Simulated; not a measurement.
# Thickness series in HfS2

The parent structure is HfS$_{2}$ in the CdI2 type structure (space group P-3m1, No. 164; a = 3.630 Å, c = 5.879 Å; layered, stacked along the Cartesian z axis).

Free-standing slabs (3 atom(s) a layer) normal to the stacking axis with 15 Å of vacuum; in-plane cell relaxed.

Method: r2SCAN+rVV10 (PAW, without spin-orbit coupling).

Candidates:
(a) 2 layers
(b) 1 layer
(c) 3 layers
(d) 4 layers

**Question.** Order them by thickness between the outermost nuclei, lowest first.

**Answer.** (b) 1 layer (2.87 Å), (a) 2 layers (8.78 Å), (c) 3 layers (14.65 Å), (d) 4 layers (20.53 Å)

Whether these cells are dynamically stable was not tested.
